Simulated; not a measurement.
Base system: ZrO2 in the fluorite structure (space group Fm-3m, No. 225; a = 5.089 Å).

Now apply this change: Cl takes the place of O on all its sites; the structure is relaxed again, in a ferromagnetic state with 2 μB per formula unit.

Computed with r2SCAN/PAW, no spin-orbit coupling, earlier PAW set.

Base, band edges from the VBM (valence, conduction): X 0.00, 4.29; W -0.21, 4.91; L -1.67, 4.49; Γ -0.55, 3.89; K -0.34, 4.50; U -0.34, 4.50 eV.

Task: Give the band edges at the high-symmetry points of the new zone, measured from its valence-band maximum.

Result: 
| point | valence edge (eV) | conduction edge (eV) |
|---|---|---|
| Γ | -0.87 | 1.43 |
| X | 0.00 | 1.05 |
| U | -0.03 | 1.52 |
| K | -0.03 | 1.52 |
| L | -0.34 | 1.66 |
| W | -0.21 | 1.68 |

The gap is 1.05 eV, direct at X.

The magnetic state is the one reached from the starting moments; the real material's order can differ, and small cells can't hold many antiferromagnetic ones. No phonon test of stability was made. As relaxed here, ZrCl2 is a hypothetical phase, not in the database extracts checked. The valence-band maximum is spin-up and the conduction-band minimum spin-down, so the 1.05 eV gap is a spin-flip gap; within the spin-up channel the gap is 1.55 eV. This is not the structure that ZrO2 has at room temperature and ambient pressure.
